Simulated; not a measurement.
The reference is a 16-atom supercell of AgI in the zinc blende structure (space group F-43m, No. 216; a = 6.5763 Å) at its relaxed geometry.

Computed with r2SCAN, spin-orbit coupling left out.

One neutral defect a cell, atoms relaxed at fixed cell.

One change was made to it. Results:

```json
[
 {"quantity": "largest displacement of a host atom from its site in the perfect cell", "base": "–", "after": "0.03 Å"},
 {"quantity": "pressure", "base": "0.0 GPa", "after": "0.1 GPa"}
]
```

Task: Which of these changes matches the shifts?
A) H interstitial (started 2.85 Å from the nearest host atom)
B) I vacancy, symmetric start
C) Rh on a Ag site
D) Sb on a I site, symmetric start

Result: A, H interstitial (started 2.85 Å from the nearest host atom). For comparison, the pressure in the other runs: Sb on a I site, symmetric start gives -0.6 GPa; I vacancy, symmetric start gives -0.9 GPa; Rh on a Ag site gives -0.6 GPa.

Other magnetic orders, which the real material may have, were not ruled out. The cell is small, so the values are those of an ordered compound at a high defect concentration; dilute-limit values will differ. A case with no gap was solved on a k-mesh chosen for an insulator, which is coarse for it. Defects with a symmetric start kept the site's symmetry and may sit on a saddle; the others started slightly shaken. Seeded moments were not kept for I vacancy.
